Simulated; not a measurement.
Start from a 12-atom supercell of TiS2 in the CdI2 type structure (space group P-3m1, No. 164; a = 3.4100 Å, c = 5.7407 Å; layered, stacked along the Cartesian z axis) at its relaxed geometry.

Calculations: r2SCAN+rVV10/PAW, no SOC.

Base values:

| Property | Result |
|---|---|
| Mean distance from the defect site to its nearest host atoms | 242 pm |

One thing is altered: a neutral Sc on a Ti site (arrangement B), atoms relaxed at fixed cell, starting from a slightly rattled geometry.

Tabulated Pauling electronegativity and covalent radius: Ti 1.54, 1.60 Å; Sc 1.36, 1.70 Å.

Task: Estimate the effect on the mean distance from the defect site to its nearest host atoms and largest displacement of a host atom from its site in the perfect cell.

Result: The mean distance from the defect site to its nearest host atoms goes up by 8.5 pm (242 pm → 250 pm); the largest displacement of a host atom from its site in the perfect cell is 0.09 Å.

The magnetic state is the one reached from the starting moments; the real material's order can differ, and small cells can't hold many antiferromagnetic ones. In so small a cell the defect repeats every few ångströms: this is an ordered compound, not a dilute defect. Starting moments died away, wholly or in part, for Sc on a Ti site; another magnetic solution may exist. Spin-polarised in the final run: Sc on a Ti site; the other runs are not. The defect cell is spin-polarised and ends with 0.0 μB.
